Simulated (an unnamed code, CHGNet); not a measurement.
LaBr₃ (P6₃/m, No. 176), equilibrium volume per atom

Reference value: 30.98 Å³/atom (measured, temperature not stated, no zero-point or thermal correction, from a published cell, pressure not stated; literature value).

```csv
level (code),value (Å³/atom)
CHGNet 0.3.0,32.39
LDA (unnamed code),…
PBE (unnamed code),32.33
RPBE (unnamed code),63.54
PBE-D4 (unnamed code),30.76
PBEsol-D3(BJ) (unnamed code),…
r²SCAN+rVV10 (unnamed code),30.95
```

Problem. What belongs in the gaps?

Solution. 
- LDA (unnamed code), value (Å³/atom): 29.05
- PBEsol-D3(BJ) (unnamed code), value (Å³/atom): 28.73

Differences against the reference: CHGNet 0.3.0 +4.6 %, LDA -6.2 %, PBE +4.4 %, RPBE +105 % (crystal come apart into chains), PBE-D4 -0.7 %, PBEsol-D3(BJ) -7.3 %, r²SCAN+rVV10 -0.1 %.

The levels aren't ranked against this reference (sources at odds).

The measured value isn't corrected to a static lattice, so vibrations enter the comparison. A static lattice is as a rule a little smaller than the measured one.  RPBE: in the relaxation the crystal came apart into separate chains along c, which hardly hold together (bulk modulus 0.35 GPa). Its value is the volume of that loose array of chains, not of the bonded crystal that the other levels describe. Cutoffs differ between the levels. The unnamed code's density-functional and Hartree–Fock values are scalar-relativistic unless marked +SOC, with PAW data made under PBE.

Machine-learned potentials (CHGNet 0.3.0) are trained on DFT data: a solid inside that data is no test of them.

Differences are worked out from the printed values.
